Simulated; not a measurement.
Data:

```
Li2O
1.0
   -0.00173     2.26080     2.30775
    2.29434    -0.00081     2.30683
    2.33100     2.29653    -0.03747
O Li
1 2
Direct
  0.00000   0.00000   0.00000
  0.25000   0.25000   0.25000
  0.75000   0.75000   0.75000
```

No spin polarisation.

Level of theory: Kohn–Sham DFT with the PBE functional, run with PAW and 420 eV plane waves, scalar-relativistic without spin-orbit coupling. Γ-centred 12×12×12 mesh, Fermi–Dirac width 0.05 eV.

Task: Predict the smallest direct gap.

Result: 5.24 eV.

Task: Estimate the band gap.

Result: 4.92 eV.

The cells carry an imposed strain or load. No phonon test of stability was made. The cell was made from Li2O in the anti-fluorite structure (space group Fm-3m, No. 225) by this change: strain tensor (xx, yy, zz, yz, xz, xy) = (+0.02, −1.47, +0.56, −0.79, −0.83, +0.76) %.
